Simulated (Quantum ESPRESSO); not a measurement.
# Several settings converged on MnAs (P3m1, 4 atoms in the cell)

```xyz
4
Lattice="1.8656 -3.2313 0.0000 1.8656 3.2313 0.0000 0.0000 0.0000 5.7171" Properties=species:S:1:pos:R:3 pbc="T T T"
Mn     0.0000     0.0000     2.9086
Mn     0.0000     0.0000     0.0000
As     1.8656     1.0771     1.4293
As     1.8656    -1.0771     4.2878
```
Moments meant for the start (each program seeds them in its own way; μB, in the order of the atoms Mn Mn As As): 3.5 3.5 0.0 0.0.

Base method: PBE, SSSP 1.1.2 efficiency (PBE) pseudopotentials (plane waves; Quantum ESPRESSO).

Base settings: ecutwfc = 50 Ry; ecutrho = 400 Ry; occupations = smearing; smearing = fd; degauss = 0.0073499 Ry; nspin = 2; potentials = {Mn: mn_pbe_v1.5.uspp.F.UPF, As: As.pbe-n-rrkjus_psl.0.2.UPF}; K_POINTS = automatic 5 5 3 0 0 0; conv_thr = 1e-11 Ry; mixing_beta = 0.3.

The count of work is k-points × plane waves × bands × iterations; it is no time. Core times come from one kind of shared machine, to one figure; runs under 30 s give none.

**The k-point mesh**

The second cell is the first with its lattice scaled by 0.98.

Only quantities that move along the ladder and can be compared are tabulated.

```csv
K_POINTS,free energy less the last step's (meV/atom),energy of the compressed cell less the first (meV/atom),pressure (GPa),largest difference of a force vector from the last step's (eV/Å),net moment (μB/atom),count of work / last,core time / last (rough)
automatic 2 2 1 0 0 0,-64.15,-16.30,-5.53,0.289,1.635,0.027,0.1
automatic 3 3 2 0 0 0,22.88,-27.08,-5.94,0.055,1.510,0.087,0.2
automatic 5 5 3 0 0 0,3.42,-8.20,-2.97,0.036,1.655,0.15,0.3
automatic 10 10 6 0 0 0,0.00,-12.92,-3.80,0.000,1.603,1.0,1
```

Coarsest K_POINTS that holds the net moment within 0.02 μB/atom: not settled: the last two steps still differ by 0.052 μB/atom, over half the tolerance, so the ladder does not show it.

**Shifted k-point meshes**

Only quantities that move along the ladder and can be compared are tabulated.

```tsv
K_POINTS	free energy less the last step's (meV/atom)	pressure (GPa)	largest difference of a force vector from the last step's (eV/Å)	net moment (μB/atom)	count of work / last	core time / last (rough)
automatic 2 2 1 1 1 1	70.24	-3.02	0.176	1.545	0.012	0.07
automatic 2 2 2 1 1 1	-14.52	-1.57	0.104	1.710	0.017	0.07
automatic 3 3 2 1 1 1	11.27	-6.30	0.037	1.478	0.035	0.09
automatic 10 10 6 1 1 1	0.00	-3.86	0.000	1.600	1.0	1
```

Coarsest K_POINTS that holds the net moment within 0.05 μB/atom: not settled: the last two steps still differ by 0.12 μB/atom, over half the tolerance, so the ladder does not show it.

On the base run: the starting cell has typed, rounded lattice constants, without a prior relaxation at this level. Its lattice was rescaled by up to half a per cent. One atom was moved a little off its site on purpose. The magnetic order is the one reached from the typed start; others were not searched systematically. Without a gap this mesh is coarse (it stands for a supercell whose shortest vector is 17 Å).
